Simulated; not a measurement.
Start from PtSe$_{2}$ in the CdI2 type structure (space group P-3m1, No. 164; a = 3.739 Å, c = 4.630 Å as relaxed with PBEsol-D3(BJ), which makes c much shorter than measured; layered).

Now apply this change: a free-standing slab of 1 layer (3 atoms, 3 a layer) is cut normal to the stacking axis, with 15 Å of vacuum and the in-plane cell relaxed.

Levels (PAW): PBEsol-D3(BJ) (420 eV, no spin-orbit coupling); r2SCAN (500 eV, no SOC); HSE06 (420 eV, scalar-relativistic without spin-orbit coupling).

At the geometry relaxed with PBEsol-D3(BJ), these levels gave the following band gaps, in shuffled order: (a) 1.36 eV, (b) 1.96 eV, (c) 1.62 eV.

Q: Match each gap to its level.

A: (a) PBEsol-D3(BJ); (b) HSE06; (c) r2SCAN.

Single points use the geometry relaxed with PBEsol-D3(BJ). The hybrid gap comes from the SCF mesh plus the semilocal run's edge points and a few special points and is an upper bound. Spin-orbit coupling, missing from the scalar runs, can matter with Pt. Stability against distortions was not tested. The final runs are not spin-polarised.
